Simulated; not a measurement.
A geometry from early in the relaxation of the (001) surface of zinc-blende InP, (2x2) P dimers with one H each (bottom of the slab: anion dimers, one H a dimer).

Host crystal: zinc-blende InP, with a band gap (PBE, scalar-relativistic without spin-orbit coupling).

```
CELL_PARAMETERS angstrom
      8.42871     0.00000     0.00000
      0.00000     8.42871     0.00000
      0.00000     0.00000    30.50000
ATOMIC_POSITIONS crystal
  P  0.00000 0.11671 0.31208
  P  0.00000 0.38329 0.31208
  P  0.50000 0.11671 0.31208
  P  0.50000 0.38329 0.31208
  In 0.25000 0.00000 0.35403
  In 0.25000 0.50000 0.35403
  In 0.75000 0.00000 0.35403
  In 0.75000 0.50000 0.35403
  P  0.25000 0.25000 0.40288
  P  0.25000 0.75000 0.40288
  P  0.75000 0.25000 0.40288
  P  0.75000 0.75000 0.40288
  In 0.00000 0.25000 0.45173
  In 0.00000 0.75000 0.45173
  In 0.50000 0.25000 0.45173
  In 0.50000 0.75000 0.45173
  P  0.00000 0.00000 0.50059
  P  0.00000 0.50000 0.50059
  P  0.50000 0.00000 0.50059
  P  0.50000 0.50000 0.50059
  In 0.25000 0.00000 0.54944
  In 0.25000 0.50000 0.54944
  In 0.75000 0.00000 0.54944
  In 0.75000 0.50000 0.54944
  P  0.25000 0.25000 0.59829
  P  0.25000 0.75000 0.59829
  P  0.75000 0.25000 0.59829
  P  0.75000 0.75000 0.59829
  In 0.00000 0.25000 0.64714
  In 0.00000 0.75000 0.64714
  In 0.50000 0.25000 0.64714
  In 0.50000 0.75000 0.64714
  P  0.11671 0.00000 0.68792
  P  0.11671 0.50000 0.69578
  P  0.38329 0.00000 0.69578
  P  0.38329 0.50000 0.68792
  H  0.00000 0.05691 0.26770
  H  0.50000 0.05691 0.26770
  H  0.05691 0.00000 0.73230
  H  0.44309 0.50000 0.73230
```

Model: 40-atom slab, 14.2 Å thick at the start with caps and adatoms, 3x3x1 mesh, Fermi-Dirac 0.025 eV, dipole correction, one frame; no symmetry held; no spin, no spin-orbit, no U.

Problem. Which of the free atoms feel forces over three tenths of the largest in PBE run with an electronic-structure code, and what are they? Held atoms (counted from 1): 9, 10, 11, 12, 13, 14, 15, 16.

Solution. 

| atom | Fx (eV/Å) | Fy | Fz |
|---|---|---|---|
| In29 | 1.10 | 0.71 | 0.29 |
| In30 | 1.10 | -0.71 | 0.24 |
| In31 | -1.10 | -0.70 | 0.29 |
| In32 | -1.09 | 0.69 | 0.24 |
| In6 | 0.00 | -1.28 | -0.13 |
| In8 | 0.00 | -1.28 | -0.07 |
| P25 | 0.00 | 0.00 | -0.99 |
| P2 | 0.02 | 0.37 | -0.87 |
| P4 | -0.02 | 0.37 | -0.87 |
| P26 | 0.00 | 0.00 | -0.90 |
| In5 | 0.00 | 0.78 | -0.01 |
| In7 | 0.00 | 0.78 | 0.04 |
| P28 | 0.00 | 0.00 | 0.75 |
| P27 | 0.00 | 0.00 | 0.64 |
| H37 | 0.01 | 0.47 | 0.23 |
| H38 | -0.01 | 0.47 | 0.23 |
| P34 | -0.49 | -0.02 | 0.04 |
| P35 | 0.50 | 0.02 | 0.04 |
| P1 | 0.00 | -0.10 | 0.43 |
| P3 | 0.00 | -0.11 | 0.43 |
| H39 | 0.33 | 0.01 | -0.29 |
| H40 | -0.33 | -0.01 | -0.29 |
